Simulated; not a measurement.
Zinc-blende HgS (metacinnabar, not the stable cinnabar) held on (001) Ge takes an in-plane strain of -3.76 % and relaxes by +5.35 % along the normal; a/√2 of the free crystal is 4.237 Å.

All values below come from PBE (plane waves to 420 eV, PAW). No spin–orbit coupling. Its k-point mesh 8×8×5, Fermi–Dirac width 0.01 eV.

Task: Find the Poisson ratio that this response implies and the critical thickness by Matthews and Blakeslee for 60° dislocations in a single layer, h = b (1 − ν/4) [ln(h/b) + 1] / [4π f (1 + ν)].

Result: ε⊥/ε∥ = −2ν/(1 − ν) gives ν = 0.42 (an average over this finite strain, with about 0.1 % of mesh error in the strains). With b = a/√2 = 4.24 Å and f = 0.0376, iteration ends at h ≈ 11 Å. The formula is an equilibrium bound; grown layers often stay strained beyond it.
